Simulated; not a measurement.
## ZnGeP2: pressure series

The reference is ZnGeP2 in the chalcopyrite structure (space group I-42d, No. 122).

```xyz
8
Lattice="-2.6870 2.6870 5.3127 2.6870 -2.6870 5.3127 2.6870 2.6870 -5.3127" Properties=species:S:1:pos:R:3 pbc="T T T"
Zn     0.0000     0.0000     0.0000
Zn     0.0000     2.6870     2.6564
Ge     0.0000     0.0000     5.3127
Ge     2.6870     0.0000     2.6564
P      1.3414     1.3435     6.6409
P      1.3435    -1.3414     3.9846
P      1.3456     1.3435     1.3282
P      1.3435     4.0283    -1.3282
```

Cell and atoms are relaxed at each pressure.

All numbers come from DFT with LDA, PAW potentials and a 420 eV plane-wave cutoff, without spin-orbit coupling.

```tsv
variant	hole mass	width of the top valence band	band gap
base	0.099 mₑ along c, 0.32 mₑ across (at Γ)	1.56 eV	1.00 eV
pressure −2 GPa	–	1.51 eV	1.04 eV
pressure −1 GPa	0.094 mₑ along c, 0.33 mₑ across (at Γ)	1.54 eV	1.02 eV
pressure 0.9 GPa	0.10 mₑ along c, 0.32 mₑ across (at Γ)	1.59 eV	___
pressure 2.1 GPa	___	1.62 eV	0.97 eV
pressure 4.5 GPa	0.12 mₑ along c, 0.30 mₑ across (at Γ)	1.68 eV	0.93 eV
pressure 9 GPa	0.13 mₑ along c, 0.28 mₑ across (at Γ)	1.78 eV	0.86 eV
pressure 15 GPa	___	1.91 eV	0.78 eV
pressure 22.5 GPa	0.16 mₑ along c, 0.24 mₑ across (at Γ)	2.04 eV	___
pressure 30 GPa	0.17 mₑ along c, 0.23 mₑ across (at Γ)	2.16 eV	0.59 eV
```

**Question.** Complete the table.

**Answer.** 
- pressure 0.9 GPa, band gap: 0.99 eV
- pressure 2.1 GPa, hole mass: 0.11 mₑ along c, 0.31 mₑ across (at Γ)
- pressure 15 GPa, hole mass: 0.14 mₑ along c, 0.26 mₑ across (at Γ)
- pressure 22.5 GPa, band gap: 0.68 eV

Load acts through the strain it causes; cell and atoms are relaxed under it. Effective masses come from finite differences of ±0.01 Å⁻¹. Whether these cells are dynamically stable was not tested. Competing high-pressure phases were not computed.
